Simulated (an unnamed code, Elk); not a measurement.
An Elk input for a self-consistent single point of Be5Co (F-43m, 6 atoms in the cell) (DFT, LDA (PW92), all-electron FP-LAPW, Elk's shipped species files, APW+lo basis with extra local orbitals):

```
tasks
  0

rgkmax
  7.5

gmaxvr
  16.0

nxlo
  2

lorbcnd
  .true.

lmaxi
  3

swidth
  0.00367493

maxscl
  100

avec
    0.0000000000    5.4498284140    5.4498284140
    5.4498284140    0.0000000000    5.4498284140
    5.4498284140    5.4498284140    0.0000000000

sppath
  'species/'

atoms
  2
  'Be.in'
  5
  0.2500000000  0.2500000000  0.2500000000    0.0 0.0 0.0
  0.6255700000  0.6255700000  0.1232900000    0.0 0.0 0.0
  0.6255700000  0.1232900000  0.6255700000    0.0 0.0 0.0
  0.6255700000  0.6255700000  0.6255700000    0.0 0.0 0.0
  0.1232900000  0.6255700000  0.6255700000    0.0 0.0 0.0
  'Co.in'
  1
  0.0000000000  0.0000000000  0.0000000000    0.0 0.0 0.0

ngridk
  8 8 8
```

Give the unnamed-code input for the same structure, mesh, smearing and functional.

One input that does it (others would too):

Unnamed-code input:
```yaml
crystal:
  lattice:
    - [0.00000000, 2.88392500, 2.88392500]
    - [2.88392500, 0.00000000, 2.88392500]
    - [2.88392500, 2.88392500, 0.00000000]
  atoms:
    - { symbol: Be, position: [0.25000000, 0.25000000, 0.25000000] }
    - { symbol: Be, position: [0.62557000, 0.62557000, 0.12329000] }
    - { symbol: Be, position: [0.62557000, 0.12329000, 0.62557000] }
    - { symbol: Be, position: [0.62557000, 0.62557000, 0.62557000] }
    - { symbol: Be, position: [0.12329000, 0.62557000, 0.62557000] }
    - { symbol: Co, position: [0.00000000, 0.00000000, 0.00000000] }
basis:
  ecutwfc: 30.9 Ry
kpoints:
  mp_grid:
    grid: [8, 8, 8]
hamiltonian:
  xc: lda
  pseudopotentials:
    paw: { folder: ./paw }
    kind: paw
scf:
  occupations:
    method: fermi_dirac
    width: 0.0073 Ry
output:
  forces: true
  eigenvalues: true
  stress: true
```

Basis, cutoffs, solver keys and any potentials are the target program's own. This input uses DFT, LDA (PW92), plane waves, PAW files made with PBE. LDA parametrisations can differ slightly between programs. The width in Ry is rounded to four decimals.

The starting cell comes from a database of computed structures (which also holds hypothetical and non-ambient phases and stackings), without a prior relaxation at this level.
